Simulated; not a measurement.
## Amorphous zirconia (Zr40O80)

The cell was made by melting and quenching with the CHGNet potential and then relaxed with DFT. O atoms were pushed apart under 1.9 Å during the dynamics, to hinder bonds among them. The hot cell started wider than the set density and was brought back towards it in steps. It is the lowest in DFT energy of 4 quenches. It is a model cell: composition and starting density were chosen by hand, and all elements were melted together. No dispersion term was used.

Methods: PBE, scalar-relativistic without spin-orbit coupling; r2SCAN, scalar-relativistic without spin-orbit coupling; HSE06, scalar-relativistic without spin-orbit coupling. Geometry, pressure, stress and energy are those of the PBE run. Its sampling: a 2×2×2 Γ-centred mesh; Fermi-Dirac width 0.02 eV; no spin polarisation. Other functionals are single points at the zone centre (r2SCAN at 500 eV; exact exchange cut at the cell's faces), free to take moments where seeds were set. At PBE the levels at the filled edge of the gap are localised (band-tail or defect states), and the nearest spread-out levels lie 3.6 eV apart at the zone centre.

The number of atoms in the cell comes out as 120 and the density (held, not predicted) is 5.33 g/cm³. The volume per atom is 12.81 Å³, the pressure on a 2×2×2 Γ-centred mesh is 0.09 GPa and the largest force and stress component on that mesh (the relaxation ran on the zone centre alone) is 0.03 eV/Å and 0.2 GPa. The energy relative to monoclinic ZrO2 (lowest mix at this level among the phases computed, not always the ambient ones) comes out as 16.8 kJ/mol of atoms. The level gap on a 2×2×2 Γ-centred mesh (PBE) comes out as 3.22 eV and the level gap at the zone centre (PBE) comes out as 3.24 eV. The level gap at the zone centre (r2SCAN) comes out as 3.66 eV and the level gap at the zone centre (HSE06) comes out as 4.70 eV.

Cut-offs for bonds: Zr-Zr 3.41 Å, Zr-O 2.76 Å, O-O 1.58 Å. Two cations that share two anions don't count as bonded, nor two that share one unless they lie closer than Zr-Zr 3.32 Å.

- Mean coordination of Zr by anions = 6.50 (1 with 4, 2 with 5, 17 with 6, 16 with 7, 4 with 8)
- Mean coordination of O = 3.25 (4 with 2, 52 with 3, 24 with 4)
- Mean Zr-O bond = 2.174 Å (spread 0.146 Å, 260 counted)
- Bond angle at Zr = mean 102.1°, spread 29.5°

Its density started from a set value of 5.33 g/cm³. Cooling (nominally 240 K/ps over its main leg) ran many orders faster than in experiment, which tends to leave more defects and strain. A cell of this size samples the disorder only roughly. The volume was held where the preparation left it and the shape relaxed, at a PBE pressure of 0.1 GPa.
